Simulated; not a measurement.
# SiH3 on the (100) surface of germanium (2x1 monohydride; a constructed slab, bottom: dihydride, held), one in a cell of 66 Å², started at the site 'top H'

The numbers are results of PBE (plane waves to 420 eV, PAW), not measurements.

Slab: 48 atoms, 12.3 Å thick at the start with caps and adatoms under the adsorbate (thin: gaps and levels are the slab's own); k 3x3x1, smearing 0.01 eV, dipole-corrected; 24 atoms held, the rest relaxed; symmetry of the start imposed; spin-polarised, ending with about 1.0 μB a cell, a value that depends on the mesh; orders that need a larger cell were not tried, no spin-orbit, no U, no dispersion correction. Its gap by band count is narrow, 0.05 eV on this mesh, and the smearing reaches across it. At the end no host atom but the H taken from the surface lies within bonding distance of the Si. In PBE it is, or lies within 0.03 eV of, the lowest of the starts that converged.

```yaml
energy of the end state, in which the adsorbate took H from the surface and left as H4Si, against SiH4(g) − ½ H2(g): 0.72 eV
change_of_the_step_from_the_bottom_to_the_top_vacuum_level_against_the_clean_slab: 0.012 eV
energy_released_by_relaxation: 1.14 eV
height of the Si atom over the top atoms left on the surface (the taken H not counted): 3.277 Å
largest_move_of_a_host_atom: 1.81 Å
caution: the largest move is that of the H atom taken from the surface, not a reconstruction; the energy is mainly the cost of leaving a Ge atom without its H
cost: roughly 2.6 core-hours
```

A negative adsorption energy means that the adsorbate is more stable on the surface than in its reference.
